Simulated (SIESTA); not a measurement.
```xyz
12
Lattice="3.7346 0.0000 0.0000 -3.7346 3.7346 0.0000 0.0000 0.0000 23.2975" Properties=species:S:1:pos:R:3 pbc="T T T"
Co     0.0000     0.0000    10.9847
Co     1.8673     1.8673     8.3282
Co     0.0000     0.0000    16.2975
Co     1.8673     1.8673    13.6411
Si     1.8673     0.0000     7.0000
Si     0.0000     1.8673     7.0000
Si     0.0000     1.8673     9.6564
Si     1.8673     0.0000     9.6564
Si     1.8673     0.0000    12.3129
Si     0.0000     1.8673    12.3129
Si     0.0000     1.8673    14.9693
Si     1.8673     0.0000    14.9693
```

Level of theory: GGA WC, numerical atomic orbitals TZP, PseudoDojo PBE standard norm-conserving potentials (rewritten from UPF to PSML) (SIESTA 5.4.2).

The set-up and first iterations of a SIESTA log for a (100) slab of CoSi2 (cut from a parent of space group no. 225; 12 atoms in the cell):

```
reinit: Reading from file input.fdf

reinit: System Name: CoSi2
reinit: System Label: CoSi2

coor:   Atomic-coordinates input format  =     Fractional

siesta: Atomic coordinates (Bohr) and species
siesta:      0.00000   0.00000  20.75808  1        1
siesta:      3.52867   3.52867  15.73802  1        2
siesta:      0.00000   0.00000  30.79783  1        3
siesta:      3.52867   3.52867  25.77795  1        4
siesta:      3.52867   0.00000  13.22806  2        5
siesta:      0.00000   3.52867  13.22806  2        6
siesta:      0.00000   3.52867  18.24794  2        7
siesta:      3.52867   0.00000  18.24794  2        8
siesta:      3.52867   0.00000  23.26799  2        9
siesta:      0.00000   3.52867  23.26799  2       10
siesta:      0.00000   3.52867  28.28787  2       11
siesta:      3.52867   0.00000  28.28787  2       12

siesta: System type = slab

initatomlists: Number of atoms, orbitals, and projectors:     12   236   216

   [... lines left out ...]

superc: Internal auxiliary supercell:     9 x     5 x     1  =      45
superc: Number of atoms, orbitals, and projectors:    540  10620   9720

outcell: Unit cell vectors (Ang):
        3.734580    0.000000    0.000000
       -3.734580    3.734580    0.000000
        0.000000    0.000000   23.297500

outcell: Cell vector modules (Ang)   :    3.734580    5.281494   23.297500
outcell: Cell angles (23,13,12) (deg):     90.0000     90.0000    135.0000
outcell: Cell volume (Ang**3)        :    324.9323
new_DM -- step:     1
Initializing Density Matrix...

Attempting to read DM from file... Failed...
DM filled with atomic data:

InitMesh: MESH = 40 x 54 x 288 = 622080
InitMesh: Mesh cutoff (required, used) =   300.000   355.897 Ry

dipole: A dipole layer will be introduced in the vacuum
dipole: region to compensate the vacuum field
dipole: Dipole direction    -0.000000    -0.000000    -1.000000
dipole: Field tolerance [eV/Ang/e]     0.000100
dipole: Vacuum plane point automatically determined

Dipole moment in unit cell =       0.0000       0.0000       0.0000 D
Electric field for dipole correction =    -0.000000    -0.000000    -0.000000 eV/Ang/e

stepf: Methfessel-Paxton step function
       Using Hermite-Gauss polynomials of order  0
Dipole moment in unit cell =       0.0000       0.0000      50.8624 D
Electric field for dipole correction =    -0.000000    -0.000000    -5.897045 eV/Ang/e
        iscf     Eharris(eV)        E_KS(eV)     FreeEng(eV)     dDmax    Ef(eV) dHmax(eV)
   scf:    1   -17082.029747   -17419.521541   -17419.844516  1.705770 -3.434392103.443137
Dipole moment in unit cell =      -0.0000      -0.0000    -377.4344 D
Electric field for dipole correction =     0.000000     0.000000    43.760194 eV/Ang/e
   scf:    2    -3167.323386   -13075.370416   -13075.632374  1.870637 -2.967119533.157884
Dipole moment in unit cell =      -0.0000      -0.0000     -49.0796 D
Electric field for dipole correction =     0.000000     0.000000     5.690350 eV/Ang/e
   scf:    3   -18273.120784   -17439.757494   -17440.021406  1.743613 -4.124579 91.336954
Dipole moment in unit cell =      -0.0000      -0.0000     -39.0558 D
Electric field for dipole correction =     0.000000     0.000000     4.528173 eV/Ang/e
   scf:    4   -17550.592949   -17516.857357   -17517.059301  0.293222 -4.511418 61.643666
Dipole moment in unit cell =       0.0000       0.0000       7.8947 D
Electric field for dipole correction =    -0.000000    -0.000000    -0.915320 eV/Ang/e
   scf:    5   -17540.358563   -17561.008405   -17561.243576  0.209846 -4.272274 13.624557
Dipole moment in unit cell =      -0.0000      -0.0000      -1.0315 D
Electric field for dipole correction =     0.000000     0.000000     0.119595 eV/Ang/e
   scf:    6   -17562.543173   -17563.394951   -17563.618980  0.067142 -4.306896  3.547145
Dipole moment in unit cell =      -0.0000      -0.0000      -0.8830 D
   [... lines left out ...]
```

Problem. Will this run converge, and how will it end?

Solution. The run converged in 32 iterations. Its thresholds were met; that alone does not show that basis and mesh suffice. Warnings to mind: xc_check: WARNING: Pseudopotential generated with GGA PBE functional. It ends on: free energy E − TS -17564.0056 eV; Fermi level (on the code's own zero) -4.12 eV; pressure averaged over the cell with its vacuum -0.37 GPa; largest force (vector length) 1.478 eV/Å. The log goes on:

```
   scf:   22   -17563.766262   -17563.766271   -17564.005590  0.000077 -4.121863  0.001683
Dipole moment in unit cell =       0.0000       0.0000       0.6177 D
   [... lines left out ...]
Electric field for dipole correction =    -0.000000    -0.000000    -0.071635 eV/Ang/e
   scf:   30   -17563.766243   -17563.766244   -17564.005591  0.000049 -4.122175  0.000082
Dipole moment in unit cell =       0.0000       0.0000       0.6179 D
Electric field for dipole correction =    -0.000000    -0.000000    -0.071635 eV/Ang/e
   scf:   31   -17563.766243   -17563.766244   -17564.005591  0.000013 -4.122188  0.000076
Dipole moment in unit cell =       0.0000       0.0000       0.6179 D
Electric field for dipole correction =    -0.000000    -0.000000    -0.071636 eV/Ang/e
   scf:   32   -17563.766243   -17563.766243   -17564.005591  0.000005 -4.122193  0.000071
SCF Convergence by DM+H criterion
max |DM_out - DM_in|         :     0.0000047430
max |H_out - H_in|      (eV) :     0.0000710084
SCF cycle converged after 32 iterations

Using DM_out to compute the final energy and forces
Dipole moment in unit cell =       0.0000       0.0000       0.6179 D
Electric field for dipole correction =    -0.000000    -0.000000    -0.071636 eV/Ang/e

siesta: E_KS(eV) =           -17563.7662

siesta: E_KS - E_eggbox =    -17563.7662

siesta: Atomic forces (eV/Ang):
     1   -0.000000    0.000000   -0.033088
     2   -0.000000   -0.000000    0.039786
     3   -0.000000   -0.000000   -1.478158
     4   -0.000000   -0.000000   -0.181217
     5   -0.000000    0.000000   -0.098978
     6   -0.000000    0.000000   -0.098919
     7    0.000000    0.000000   -0.065236
     8    0.000000    0.000000   -0.065546
     9    0.000000   -0.000000    0.046816
    10    0.000000    0.000000    0.047193
    11    0.000000    0.000000    0.949609
   [... lines left out ...]
siesta: FreeEng =    -17564.005591
   [... lines left out ...]
siesta:    -0.000000    0.000000   -0.000721

siesta: Cell volume =        324.932277 Ang**3

siesta: Pressure (static):
siesta:                Solid            Molecule  Units
siesta:          -0.00002481         -0.00002718  Ry/Bohr**3
siesta:          -0.00227809         -0.00249574  eV/Ang**3
siesta:          -3.64990415         -3.99862395  kBar

siesta: Electric dipole (a.u.)  =    0.000000    0.000000    0.243087
siesta: Electric dipole (Debye) =    0.000000    0.000000    0.617866
```

For comparison: a first run (DFT, LDA PW92, numerical atomic orbitals TZP, PseudoDojo LDA standard norm-conserving potentials (rewritten from UPF to PSML)) was changed to give this one (XC.functional: LDA → GGA; XC.authors: PW92 → WC; pseudopotentials: PseudoDojo LDA standard → PseudoDojo PBE standard), and from it to this one the largest force goes from 2.024 to 1.478 eV/Å.

The starting cell comes from a database of computed structures (which also holds hypothetical and non-ambient phases and stackings), without a prior relaxation at this level. The slab is cut from that crystal, and its faces are unrelaxed. Its lattice was rescaled in the plane by a random factor within 2.5 % of one. Spin polarisation is off. Values carry the incompleteness of an atom-centred basis. Forces in this geometry exceed 1 eV/Å.

The run was DFT, GGA WC, numerical atomic orbitals TZP, PseudoDojo PBE standard norm-conserving potentials (rewritten from UPF to PSML). Main settings of its input:

- XC.functional: GGA
- XC.authors: WC
- potentials: PseudoDojo PBE standard
- PAO.BasisSize: TZP
- PAO.EnergyShift: 0.01 Ry
- MeshCutoff: 300 Ry
- kgrid.MonkhorstPack: 9 9 1
- OccupationFunction: MP
- OccupationMPOrder: 0
- ElectronicTemperature: 272 meV
- Slab.DipoleCorrection: vacuum
- MaxSCFIterations: 150
